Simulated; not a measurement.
Functionals compared on CO on monolayer 1H MoS2, one in a 3x3 cell, started at the site 'over Mo at depth 1.6 Å', in the program (plane waves, PAW). The structure was relaxed with PBE; the other rows are single points on it, each with its references at the same level. Cutoff 420 eV (500 eV for r2SCAN). All four functionals used the same 2x2x1 mesh.

Host crystal: monolayer 1H MoS2, with a band gap (PBE, scalar-relativistic without spin-orbit coupling).

Model: 29-atom slab, 2x2x1 mesh, Fermi-Dirac 0.01 eV, dipole correction, 1 atoms held, the rest relaxed; no symmetry held; no spin, no spin-orbit, no U, no dispersion correction. At the end no host atom lies within bonding distance. In PBE it is, or lies within 0.03 eV of, the lowest of the starts that converged. These notes are the PBE run's. Adsorption energies are against CO(g). A negative adsorption energy means that the adsorbate is more stable on the surface than in its reference.

```csv
functional,adsorption energy (eV),rough cost of the single point
PBE,-0.01,–
RPBE,-0.01,about 60 core-seconds (a rough figure)
r2SCAN,-0.01,about 2.2 core-minutes (a rough figure)
HSE06,[?],roughly 40 core-minutes
```

Task: Some entries are withheld; supply them.

Result: 
- HSE06, adsorption energy (eV): -0.01

The program is a quantum-chemistry and plane-wave code.
